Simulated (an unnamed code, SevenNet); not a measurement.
# How the lattice parameter a of SnO2 (P4₂/mnm, No. 136, 6 atoms in the cell; start mp-550172) moves with the method

No measured value is used here.

| level (code) | value (Å) |
|---|---|
| SevenNet-l3i5 | 4.830 |
| LDA (unnamed code) | 4.723 |
| PBE (unnamed code) | 4.828 |
| PBEsol (unnamed code) | (withheld) |
| PBE-D3(BJ) (unnamed code) | 4.794 |
| r²SCAN+rVV10 (unnamed code) | (withheld) |

Some entries are withheld; supply them.


- PBEsol (unnamed code), value (Å): 4.769
- r²SCAN+rVV10 (unnamed code), value (Å): 4.745

The start is slightly orthorhombic (Pnnm); relaxation takes it to the tetragonal rutile cell (P4₂/mnm). Cutoffs differ between the levels. The unnamed code's density-functional and Hartree–Fock values are scalar-relativistic unless marked +SOC, with PAW data made under PBE.

Machine-learned potentials (SevenNet-l3i5) are trained on DFT data: a solid inside that data is no test of them.

A start named mp-… is a Materials Project structure, which need not be a measured phase.
